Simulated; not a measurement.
Input for (PbZrO3)8/(KTaO3)1 cubic perovskite (001) superlattice on PbZrO3 (PbZrO3 held in this type, which need not be the stable form; untilted, as the cell's symmetry holds it, where a distortion can lie lower; ending in P4mm with a mean c/a of 1.01, so no longer cubic):

Input:
```yaml
crystal:
  lattice:
    - [4.18637588, 0.0, 0.0]
    - [0.0, 4.18637588, 0.0]
    - [0.0, 0.0, 37.389320393]
  atoms:
    - { symbol: Pb, position: [0.0, 0.0, 0.0] }
    - { symbol: O, position: [0.5, 0.5, 0.0] }
    - { symbol: Zr, position: [0.5, 0.5, 0.0559836] }
    - { symbol: O, position: [0.5, 0.0, 0.0559836] }
    - { symbol: O, position: [0.0, 0.5, 0.0559836] }
    - { symbol: Pb, position: [0.0, 0.0, 0.1119672] }
    - { symbol: O, position: [0.5, 0.5, 0.1119672] }
    - { symbol: Zr, position: [0.5, 0.5, 0.1679507] }
    - { symbol: O, position: [0.5, 0.0, 0.1679507] }
    - { symbol: O, position: [0.0, 0.5, 0.1679507] }
    - { symbol: Pb, position: [0.0, 0.0, 0.2239343] }
    - { symbol: O, position: [0.5, 0.5, 0.2239343] }
    - { symbol: Zr, position: [0.5, 0.5, 0.2799179] }
    - { symbol: O, position: [0.5, 0.0, 0.2799179] }
    - { symbol: O, position: [0.0, 0.5, 0.2799179] }
    - { symbol: Pb, position: [0.0, 0.0, 0.3359015] }
    - { symbol: O, position: [0.5, 0.5, 0.3359015] }
    - { symbol: Zr, position: [0.5, 0.5, 0.391885] }
    - { symbol: O, position: [0.5, 0.0, 0.391885] }
    - { symbol: O, position: [0.0, 0.5, 0.391885] }
    - { symbol: Pb, position: [0.0, 0.0, 0.4478686] }
    - { symbol: O, position: [0.5, 0.5, 0.4478686] }
    - { symbol: Zr, position: [0.5, 0.5, 0.5038522] }
    - { symbol: O, position: [0.5, 0.0, 0.5038522] }
    - { symbol: O, position: [0.0, 0.5, 0.5038522] }
    - { symbol: Pb, position: [0.0, 0.0, 0.5598358] }
    - { symbol: O, position: [0.5, 0.5, 0.5598358] }
    - { symbol: Zr, position: [0.5, 0.5, 0.6158194] }
    - { symbol: O, position: [0.5, 0.0, 0.6158194] }
    - { symbol: O, position: [0.0, 0.5, 0.6158194] }
    - { symbol: Pb, position: [0.0, 0.0, 0.6718029] }
    - { symbol: O, position: [0.5, 0.5, 0.6718029] }
    - { symbol: Zr, position: [0.5, 0.5, 0.7277865] }
    - { symbol: O, position: [0.5, 0.0, 0.7277865] }
    - { symbol: O, position: [0.0, 0.5, 0.7277865] }
    - { symbol: Pb, position: [0.0, 0.0, 0.7837701] }
    - { symbol: O, position: [0.5, 0.5, 0.7837701] }
    - { symbol: Zr, position: [0.5, 0.5, 0.8397537] }
    - { symbol: O, position: [0.5, 0.0, 0.8397537] }
    - { symbol: O, position: [0.0, 0.5, 0.8397537] }
    - { symbol: K, position: [0.0, 0.0, 0.8938111] }
    - { symbol: O, position: [0.5, 0.5, 0.8938111] }
    - { symbol: Ta, position: [0.5, 0.5, 0.9459425] }
    - { symbol: O, position: [0.5, 0.0, 0.9459425] }
    - { symbol: O, position: [0.0, 0.5, 0.9459425] }
basis:
  ecutwfc: 420
  ecutrho_ratio: 4
  xc_grid: 2
kpoints:
  mp_grid: { grid: [9, 9, 1] }
hamiltonian:
  xc: pbe
  dispersion: none
  pseudopotentials: { kind: paw }
scf:
  n_extra_bands: 50
  occupations: { method: fermi_dirac, width: 0.05 }
output:
  forces: true
  stress: true
  eigenstates:
    kpoints:
      - [0, 0, 0]
      - [0, 0, 0.5]
      - [0.5, 0.5, 0]
      - [0.5, 0, 0]
      - [0, 0.5, 0]
    e_range: [-4.0, 6.0]
    localisation: true
relax:
  f_tol: 0.02
  max_steps: 60
  cell: { fix: [a, b, angles], stress_tol: 0.08 }
```

All values below come from PBE (plane waves to 420 eV, PAW). Spin–orbit coupling is left out; the runs are not spin-polarised. Its k-point mesh 9×9×1, Fermi–Dirac width 0.05 eV.

Problem. Write the closing report of this run, without the band table and long remarks, to eight decimals at most.

Solution. 
```
SCF converged after 8 iterations
Free energy (F): -155557.522560 eV
Harris-Foulkes:  -155557.522560 eV  (|F-HF|=2.91e-11)
Internal energy: -155557.522560 eV  (E = F + TS)
E sigma→0 (E₀):  -155557.522560 eV
Fermi energy:    10.163566 eV
--- Per-component energies (eV) ---
  E_band       = -1505.534305
  E_kinetic    = 10297.528119
  E_local      = -23748.534625  (includes V_loc(G=0)·N_el)
  E_nonlocal   = 4725.592540
  E_hartree    = 8549.001274
  E_xc         = -5423.151833
  E_vxc        = -5517.834425  (∫ρ·V_xc dr)
  E_paw        = -120280.946407  (= ΣΔE_a)
  E_vpaw       = -4360.354672  (= ΣTr[D̂ρ^β])
  E_aug_tail   = 0.066200  (compensation charges beyond the density's cutoff)
  E_ewald      = -29677.077829
  E_smearing   = 0.000000  (= −TS)
  E_closure    = 0.000000  (closes the sum)
  Σ components = -155557.522560   (vs F -155557.522560, Δ=0.00e0)
--- Forces (eV/Å), atoms counted from 1 ---
  atom   1  Pb    0.00000000     0.00000000    -0.00148971
  atom   2  O      0.00000000     0.00000000    -0.00260805
  atom   3  Zr    0.00000000     0.00000000    -0.00065907
  atom   4  O      0.00000000     0.00000000     0.00158521
  atom   5  O      0.00000000     0.00000000     0.00158521
  atom   6  Pb     0.00000000     0.00000000    -0.00120975
  atom   7  O      0.00000000     0.00000000    -0.00354517
  atom   8  Zr     0.00000000     0.00000000     0.00057431
  atom   9  O     0.00000000     0.00000000     0.00054370
  atom  10  O      0.00000000     0.00000000     0.00054370
  atom  11  Pb    0.00000000     0.00000000    -0.00057726
  atom  12  O      0.00000000     0.00000000    -0.00214097
  atom  13  Zr    0.00000000     0.00000000     0.00164635
  atom  14  O     0.00000000     0.00000000     0.00015641
  atom  15  O     0.00000000     0.00000000     0.00015641
  atom  16  Pb     0.00000000     0.00000000    -0.00016158
  atom  17  O     0.00000000     0.00000000    -0.00187717
  atom  18  Zr    0.00000000     0.00000000     0.00094543
  atom  19  O      0.00000000     0.00000000     0.00020384
  atom  20  O      0.00000000     0.00000000     0.00020384
  atom  21  Pb     0.00000000     0.00000000     0.00026936
  atom  22  O      0.00000000     0.00000000    -0.00177927
  atom  23  Zr    0.00000000     0.00000000     0.00054187
  atom  24  O     0.00000000     0.00000000     0.00034108
  atom  25  O      0.00000000     0.00000000     0.00034108
  atom  26  Pb    0.00000000     0.00000000     0.00066103
  atom  27  O      0.00000000     0.00000000    -0.00223640
  atom  28  Zr    0.00000000     0.00000000     0.00125241
  atom  29  O     0.00000000     0.00000000     0.00019887
  atom  30  O     0.00000000     0.00000000     0.00019887
  atom  31  Pb     0.00000000     0.00000000     0.00071397
  atom  32  O     0.00000000     0.00000000    -0.00092358
  atom  33  Zr    0.00000000     0.00000000    -0.00121881
  atom  34  O      0.00000000     0.00000000     0.00107106
  atom  35  O      0.00000000     0.00000000     0.00107106
  atom  36  Pb     0.00000000     0.00000000     0.00047805
  atom  37  O     0.00000000     0.00000000     0.00262507
  atom  38  Zr     0.00000000     0.00000000     0.00176328
  atom  39  O     0.00000000     0.00000000     0.00018840
  atom  40  O      0.00000000     0.00000000     0.00018840
  atom  41  K      0.00000000     0.00000000     0.00430138
  atom  42  O      0.00000000     0.00000000    -0.00819658
  atom  43  Ta     0.00000000     0.00000000     0.00820015
  atom  44  O     0.00000000     0.00000000    -0.00194570
  atom  45  O     0.00000000     0.00000000    -0.00194570
  max |Σ_I F_I| component: 3.50e-5 eV/Å
--- Stress (GPa, compression-positive) ---
       -2.254035       0.000000       0.000000
        0.000000      -2.254035       0.000000
        0.000000       0.000000       0.001493
  P = ⅓ Tr σ = -1.5022 GPa (-15.022 kbar)
--- Relaxed structure (17 steps of the walk, 15 accepted, 2 SCFs on fresh bases) ---
  F+E_penalty+E_count = -155557.52256023 eV   max|allowed force component| = 8.199e-3 eV/Å   (the final SCF, on the basis selected at the relaxed cell)
  cell:  # Å, volume = 669.1445 Å³
    - [4.18637588, 0.0, 0.0]
    - [0.0, 4.18637588, 0.0]
    - [0.0, 0.0, 38.18066146]
  atoms:
    - { symbol: Pb, position: [0.0, 0.0, 0.00851890] }
    - { symbol: O, position: [0.50000000, 0.50000000, -0.00215814] }
    - { symbol: Zr, position: [0.50000000, 0.50000000, 0.05829119] }
    - { symbol: O, position: [0.50000000, 0.0, 0.04984319] }
    - { symbol: O, position: [0.0, 0.50000000, 0.04984319] }
    - { symbol: Pb, position: [0.0, 0.0, 0.12217912] }
    - { symbol: O, position: [0.50000000, 0.50000000, 0.11018190] }
    - { symbol: Zr, position: [0.50000000, 0.50000000, 0.17001212] }
    - { symbol: O, position: [0.50000000, 0.0, 0.16228719] }
    - { symbol: O, position: [0.0, 0.50000000, 0.16228719] }
    - { symbol: Pb, position: [0.0, 0.0, 0.23433438] }
    - { symbol: O, position: [0.50000000, 0.50000000, 0.22212212] }
    - { symbol: Zr, position: [0.50000000, 0.50000000, 0.28195528] }
    - { symbol: O, position: [0.50000000, 0.0, 0.27431129] }
    - { symbol: O, position: [0.0, 0.50000000, 0.27431129] }
    - { symbol: Pb, position: [0.0, 0.0, 0.34631028] }
    - { symbol: O, position: [0.50000000, 0.50000000, 0.33408060] }
    - { symbol: Zr, position: [0.50000000, 0.50000000, 0.39391539] }
    - { symbol: O, position: [0.50000000, 0.0, 0.38627739] }
    - { symbol: O, position: [0.0, 0.50000000, 0.38627739] }
    - { symbol: Pb, position: [0.0, 0.0, 0.45826894] }
    - { symbol: O, position: [0.50000000, 0.50000000, 0.44604069] }
    - { symbol: Zr, position: [0.50000000, 0.50000000, 0.50587479] }
    - { symbol: O, position: [0.50000000, 0.0, 0.49823602] }
    - { symbol: O, position: [0.0, 0.50000000, 0.49823602] }
    - { symbol: Pb, position: [0.0, 0.0, 0.57022560] }
    - { symbol: O, position: [0.50000000, 0.50000000, 0.55799979] }
    - { symbol: Zr, position: [0.50000000, 0.50000000, 0.61783205] }
    - { symbol: O, position: [0.50000000, 0.0, 0.61019354] }
    - { symbol: O, position: [0.0, 0.50000000, 0.61019354] }
    - { symbol: Pb, position: [0.0, 0.0, 0.68217568] }
    - { symbol: O, position: [0.50000000, 0.50000000, 0.66995659] }
    - { symbol: Zr, position: [0.50000000, 0.50000000, 0.72979831] }
    - { symbol: O, position: [0.50000000, 0.0, 0.72214841] }
    - { symbol: O, position: [0.0, 0.50000000, 0.72214841] }
    - { symbol: Pb, position: [0.0, 0.0, 0.79401711] }
    - { symbol: O, position: [0.50000000, 0.50000000, 0.78192073] }
    - { symbol: Zr, position: [0.50000000, 0.50000000, 0.84171707] }
    - { symbol: O, position: [0.50000000, 0.0, 0.83420368] }
    - { symbol: O, position: [0.0, 0.50000000, 0.83420368] }
    - { symbol: K, position: [0.0, 0.0, 0.89809729] }
    - { symbol: O, position: [0.50000000, 0.50000000, 0.89390951] }
    - { symbol: Ta, position: [0.50000000, 0.50000000, 0.94834160] }
    - { symbol: O, position: [0.50000000, 0.0, 0.94676860] }
    - { symbol: O, position: [0.0, 0.50000000, 0.94676860] }
```

Cost: roughly 30 core-minutes.
